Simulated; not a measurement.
## AuAl2: energy against strain

AuAl2 (fluorite, Fm-3m, 18.555 Å³/atom at rest, cube axes along x, y and z) under a strain ε along a cube axis (axis z), the other axes held. PBE in a plane-wave DFT program (PAW, default set), 420 eV, 17×17×17 Γ-centred mesh, Fermi-Dirac smearing 0.10 eV; ions are relaxed within the symmetry of each cell.

Here s stands for strain and y for E less E0.

| strain (%) | E less E0 (meV/atom) |
|---|---|
| -3.00 | ? |
| -1.50 | 1.84 |
| -1.00 | 0.79 |
| -0.50 | 0.19 |
| 0.00 | 0.00 |
| 0.50 | 0.22 |
| 1.00 | 0.83 |
| 1.50 | 1.81 |

Fit y of the 7 rows that show it with a parabola. Least squares gives y = 0.001 + 0.0014·s + 0.8105·s². Residuals (row less fit): 0.017, -0.020, -0.013, -0.001, 0.016, 0.017, -0.017; standard error 0.021 (degrees of freedom: 4). Twice the quadratic coefficient over the volume, 2 × 0.8105 meV × 10⁴ × 0.1602 / 18.555 Å³, is the elastic constant C11 = 140 ± 1.6 GPa.

Task: What does the fit predict for y at s = -3.00, and how far is the calculated value from it?

Result: y = 0.001 + 0.0014 × (-3.0) + 0.8105 × (-3.0)² = 7.291 meV/atom. The calculation gives 7.70 meV/atom, 0.409 meV/atom above the prediction (5.3 % of the range of y in the table). The row lies outside the fitted rows, so this is an extrapolation. From the scatter of the fitted rows alone, a prediction at this place has a standard error of 0.079 meV/atom, so the miss is 5.2 times that.

One order more, fitted to all 13 runs of the series, follows each within 0.01, so the miss is the next term of a smooth law. In a metal these values are sensitive to mesh and smearing; energies are taken to zero smearing, stresses follow the free energy. Rows are the converged runs of the series near zero and its far end; series whose fitted rows scatter by over a few per cent of the range, as at a crossing or softening among them, aren't shown in this form. Most that stay on the fit to the last digits aren't either.
